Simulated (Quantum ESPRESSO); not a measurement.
## Short convergence ladders for Ge (metallic high-pressure β-Sn phase with one atom displaced, 2 atoms in the cell)

```
Ge
1.0
    2.56677     2.56677     1.39322
   -2.56677     2.56677     1.39322
   -2.56677    -2.56677     1.39322
Ge
2
Direct
  0.76794   0.50000   0.26794
  0.50000   0.00000   0.50000
```

Base method: PBE, PSlibrary PAW (PBE) pseudopotentials (plane waves; Quantum ESPRESSO 7.5).

Base settings: ecutwfc = 30 Ry; ecutrho = 180 Ry; occupations = smearing; smearing = fermi-dirac; degauss = 0.0073499 Ry; potentials = {Ge: Ge.pbe-n-kjpaw_psl.1.0.0.UPF}; K_POINTS = automatic 11 11 11 0 0 0; conv_thr = 1e-09 Ry; mixing_beta = 0.5.

The count of work is k-points × plane waves × bands × iterations; it is no time. Core times come from one kind of shared machine, to one figure; runs under 30 s give none.

**The k-point mesh at a smearing width of 0.05 eV**

In this ladder: degauss = 0.0036749 Ry.

The second cell is the first with its lattice scaled by 0.98.

Only quantities that move along the ladder and can be compared are tabulated.

| K_POINTS | free energy less the last step's (meV/atom) | energy of the compressed cell less the first (meV/atom) | pressure (GPa) | largest difference of a force vector from the last step's (eV/Å) | count of work / last | core time / last (rough) |
|---|---|---|---|---|---|---|
| automatic 5 5 5 0 0 0 | 2.48 | 52.11 | 4.69 | 0.010 | 0.0051 | – |
| automatic 6 6 6 0 0 0 | 6.58 | 45.48 | 3.81 | 0.002 | 0.010 | – |
| automatic 7 7 7 0 0 0 | -20.46 | 43.55 | 3.55 | 0.014 | 0.014 | – |
| automatic 8 8 8 0 0 0 | 9.74 | 46.52 | 3.92 | 0.001 | 0.021 | – |
| automatic 10 10 10 0 0 0 | 1.04 | 46.33 | 3.94 | 0.001 | 0.038 | – |
| automatic 12 12 12 0 0 0 | -1.26 | 46.01 | 3.88 | 0.002 | 0.062 | – |
| automatic 15 15 15 0 0 0 | 1.00 | 46.44 | 3.95 | 0.003 | 0.11 | 0.1 |
| automatic 21 21 21 0 0 0 | 0.15 | 45.97 | 3.89 | 0.001 | 0.30 | 0.4 |
| automatic 32 32 32 0 0 0 | 0.00 | 46.14 | 3.91 | 0.000 | 1.0 | 1 |

Coarsest K_POINTS that holds the energy of the compressed cell less the first within 0.5 meV/atom of the last step, with all finer ones: automatic 8 8 8 0 0 0, at 0.021 of the last step's count of work; the step before is off by 2.6 meV/atom.

Coarsest K_POINTS that holds the forces within 0.005 eV/Å of the last step, with all finer ones: automatic 8 8 8 0 0 0, at 0.021 of the last step's count of work; the step before is off by 0.014 eV/Å.

Coarsest K_POINTS that holds the pressure within 0.2 GPa of the last step, with all finer ones: automatic 8 8 8 0 0 0, at 0.021 of the last step's count of work; the step before is off by 0.36 GPa.

The energy difference between the two cells stays within 1 meV/atom of the last step's from automatic 8 8 8 0 0 0 on, the total only from automatic 21 21 21 0 0 0 on: much of the error is common to both cells and cancels.

**The width of Gaussian smearing**

In this ladder: smearing = gaussian; K_POINTS = automatic 18 18 18 0 0 0.

Narrow widths need finer meshes than wide ones, so the last steps can hold mesh noise.

Only quantities that move along the ladder and can be compared are tabulated; pressure and forces are left out, as mesh noise rules them at narrow widths.

```tsv
degauss	free energy less the last step's (meV/atom)	energy extrapolated to zero width less the last step's (meV/atom)
0.073499 Ry	-99.22	1.79
0.036749 Ry	-24.51	-0.26
0.02205 Ry	-8.77	-0.06
0.0147 Ry	-3.76	0.04
0.0073499 Ry	-0.74	0.01
0.0036749 Ry	0.00	0.00
```

Widest degauss that holds the free energy within 2 meV/atom of the last step, with all finer ones: 0.0073499 Ry; the step before is off by 3.8 meV/atom.

Widest degauss that holds the energy extrapolated to zero width within 1 meV/atom of the last step, with all finer ones: 0.036749 Ry; the step before is off by 1.8 meV/atom.

The extrapolation to zero width removes most of the smearing's effect on the energy.

**The mesh under tetrahedron occupations**

In this ladder: occupations = tetrahedra_opt; smearing = default; degauss = default.

Only quantities that move along the ladder and can be compared are tabulated.

| K_POINTS | free energy less the last step's (meV/atom) | pressure (GPa) | largest difference of a force vector from the last step's (eV/Å) | count of work / last | core time / last (rough) |
|---|---|---|---|---|---|
| automatic 6 6 6 0 0 0 | 70.30 | 4.21 | 0.008 | 0.13 | 0.2 |
| automatic 7 7 7 0 0 0 | 51.41 | 4.21 | 0.011 | 0.015 | – |
| automatic 9 9 9 0 0 0 | 38.36 | 4.14 | 0.003 | 0.030 | – |
| automatic 11 11 11 0 0 0 | 20.00 | 3.97 | 0.004 | 0.045 | – |
| automatic 13 13 13 0 0 0 | 13.32 | 3.95 | 0.001 | 0.084 | – |
| automatic 16 16 16 0 0 0 | 6.55 | 3.91 | 0.001 | 0.15 | 0.2 |
| automatic 20 20 20 0 0 0 | 2.89 | 3.91 | 0.000 | 0.24 | 0.5 |
| automatic 25 25 25 0 0 0 | 0.93 | 3.90 | 0.000 | 0.54 | 0.9 |
| automatic 31 31 31 0 0 0 | 0.00 | 3.89 | 0.000 | 1.0 | 1 |

The high count of work at automatic 6 6 6 0 0 0 comes from an unusually large number of self-consistency iterations in that run, not from the mesh itself.

Coarsest K_POINTS that holds the forces within 0.01 eV/Å of the last step, with all finer ones: automatic 9 9 9 0 0 0, at 0.030 of the last step's count of work; the step before is off by 0.011 eV/Å.

Coarsest K_POINTS that holds the pressure within 0.1 GPa of the last step, with all finer ones: automatic 11 11 11 0 0 0, at 0.045 of the last step's count of work; the step before is off by 0.25 GPa.

Coarsest K_POINTS that holds the free energy within 5 meV/atom of the last step, with all finer ones: automatic 20 20 20 0 0 0, at 0.24 of the last step's count of work; the step before is off by 6.6 meV/atom.

Two neighbours can agree and both be off: automatic 6 6 6 0 0 0 and automatic 7 7 7 0 0 0 differ by 0.00 GPa in the pressure, yet lie about 0.32 GPa from the last step.

On the base run: the starting cell comes from a database of computed structures (which also holds hypothetical and non-ambient phases and stackings), without a prior relaxation at this level. Its lattice was rescaled by up to half a per cent. One atom was moved a little off its site along c on purpose, which lowers the symmetry from I4₁/amd (β-Sn type) to Imma; this is not the separate Imma phase of Ge. In the base run, with a pressure of about 4 GPa the cell is away from its equilibrium volume at this level.

Left out of this page: 2 runs of the series outside the window shown, repeating another row's setting, or not comparable.
